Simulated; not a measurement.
**Predicting one run from its neighbours: the energy against the vacuum, a (001) slab of Cd (cut from a parent of space group no. 194; 4 atoms in the cell)**

```xyz
4
Lattice="2.9711 0.0000 0.0000 -1.4855 2.5730 0.0000 0.0000 0.0000 38.4047" Properties=species:S:1:pos:R:3 pbc="T T T"
Cd     1.4855     0.8577    17.8016
Cd     0.0000     1.7153    15.0000
Cd     1.4855     0.8577    23.4047
Cd     0.0000     1.7153    20.6031
```

Level of theory: PBE (plane waves, PAW).

Base settings: basis.ecutwfc = 30.9 Ry; kpoints.mp_grid.grid = 12 12 1; hamiltonian.xc = pbe; hamiltonian.pseudopotentials = {kind: paw} (the program's default PAW files); scf.occupations.method = gaussian; scf.occupations.width = 0.0073 Ry.

The last step of the ladder, which sets the zero, is vacuum between outermost atoms (Å) = 30.0.

The starting cell has typed, rounded lattice constants, without a prior relaxation at this level. The slab is cut from that crystal, and its faces are unrelaxed. Its lattice was rescaled by up to half a per cent.

The differences are negative here: closer images bind.

An empirical form: the interaction of two facing surfaces decays exponentially with the gap, by the tails of the wave functions or, on ionic faces, by the in-plane pattern of charges: ln|ΔF| = a + b·d. One k-point is taken across the vacuum.

| vacuum (Å) | size of F less the last step's (meV/atom) | ln of it |
|---|---|---|
| 4.0 | 36.35 | 3.593 |
| 5.0 | 15.48 | 2.740 |
| 6.0 | 7.19 | 1.973 |
| 7.0 | ? | ? |
| 8.0 | 1.16 | 0.148 |

Q: Fit the line to the 4 rows given and predict the withheld one.

A: Means: x̄ = 5.7500, ȳ = 2.1135. Σ(x − x̄)(y − ȳ) = -7.517 and Σ(x − x̄)² = 8.750, so b = -0.8590 and a = ȳ − b·x̄ = 7.0527; the decay length is 1.16 Å. The largest residual of the fitted rows is 0.074. At x = 7.0 the line gives 1.040, that is 2.83 meV/atom. The run gave 3.03 meV/atom, a miss of 0.20 meV/atom (7 %). The table is a window of a longer ladder. The rows were chosen because the form fits them, the withheld one included, so this shows the method and is no test of the form.

Left out of this page: 7 runs of the series outside the window shown, repeating another row's setting, or not comparable.

Keys are those of the program.
